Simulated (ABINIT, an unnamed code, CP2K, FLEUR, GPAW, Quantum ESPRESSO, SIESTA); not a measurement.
# Code comparison for BeO (P6_3mc, 4 atoms in the cell)

Self-consistent single point.

```yaml
crystal:
  lattice:
    - [2.71718, 0.00000, 0.00000]
    - [-1.35859, 2.35315, 0.00000]
    - [0.00000, 0.00000, 4.41322]
  atoms:
    - { symbol: Be, position: [0.33333, 0.66667, 0.00016] }
    - { symbol: Be, position: [0.66667, 0.33333, 0.50016] }
    - { symbol: O, position: [0.33333, 0.66667, 0.37734] }
    - { symbol: O, position: [0.66667, 0.33333, 0.87734] }
```

All programs got the same cell, k-point mesh and kind of occupations (some realise fixed ones as a very narrow smearing) (in the unnamed code's words: kpoints.mp_grid.grid = 9 9 5; scf.occupations.method = fixed); potentials, basis and cutoffs are each program's usual ones.

```
code                                                                                                                                model  pressure (GPa)  largest force (eV/Å)  gap on the mesh (eV)  k-points           cutoff
----------------  -----------------------------------------------------------------------------------------------------------------------  --------------  --------------------  --------------------  --------  ---------------
FLEUR                                                                        PBE, all-electron FLAPW (FLEUR), scalar-relativistic valence               –                 0.026                 7.490        36  Kmax 4.1 1/bohr
GPAW                                                                                         PBE, GPAW PAW datasets PBE (gpaw-data 1.0.1)               –                 0.023                 7.397        36           950 eV
SIESTA            GGA PBE, numerical atomic orbitals DZP, PseudoDojo PBE standard norm-conserving potentials (rewritten from UPF to PSML)           -5.37                 0.021                 7.336       203      grid 300 Ry
unnamed                                                                                                                    PBE, PAW files           -1.77                 0.025                 7.404        36          default
CP2K                                                              PBE, GPW, DZVP-MOLOPT-SR-GTH basis, GTH-PBE potentials (GTH_POTENTIALS)            0.55                     –                 7.364       203      grid 600 Ry
Quantum ESPRESSO                                                                           PBE, GBRV 1.5 ultrasoft (PBE) pseudopotentials           -0.83                 0.021                 7.440        36            40 Ry
ABINIT                                                                                                        PBE, PAW (JTH v2.0 PBE PAW)           -2.30                 0.027                 7.403        36            24 Ha
```

A dash marks a value that a program does not give, or that is left out as unsure.

Gaps are read on the mesh.

The spread over the programs that give each value: pressure within 5.92 GPa; largest force within 0.006 eV/Å; gap on the mesh within 0.154 eV.

The starting cell comes from a database of computed structures (which also holds hypothetical and non-ambient phases and stackings), without a prior relaxation at this level. Its lattice was rescaled by a random factor within 2.5 % of one.

Q: Why do the programs differ, and what cannot be compared?

A: Differences of this kind can come from the potentials, where these differ, and from what each basis and cutoff leave unconverged. The valence holds different numbers of electrons (FLEUR 16, GPAW 16, SIESTA 20, the unnamed code 16, CP2K 20, Quantum ESPRESSO 20, ABINIT 20). The zero of total energies and Fermi levels follows the potentials and each program's conventions, so they are not compared here. SIESTA and CP2K use small atom-centred bases, whose incompleteness enters pressures, forces and empty levels differently from a plane-wave cutoff. FLEUR treats all electrons, but the usual bases taken here (sphere radii, linearisation, local orbitals, empty states) were not tested for convergence, so the values are no reference for the others. The unnamed code's pressure is given at a fixed set of plane waves, as the other plane-wave codes print theirs; with its correction for the finite basis it is -1.26 GPa (the shift of 0.51 GPa shows how far the cutoff is from converged). The pressure of GPAW is left out: its cutoff lies under the one at which its stress was checked. The programs reduce the same mesh by symmetry to different extents, which changes the work and not the result. In the pressure, SIESTA (by 3.59) and CP2K (by 2.32) lie more than 1 GPa from the median of the plane-wave programs.

Keys are those of the unnamed code.
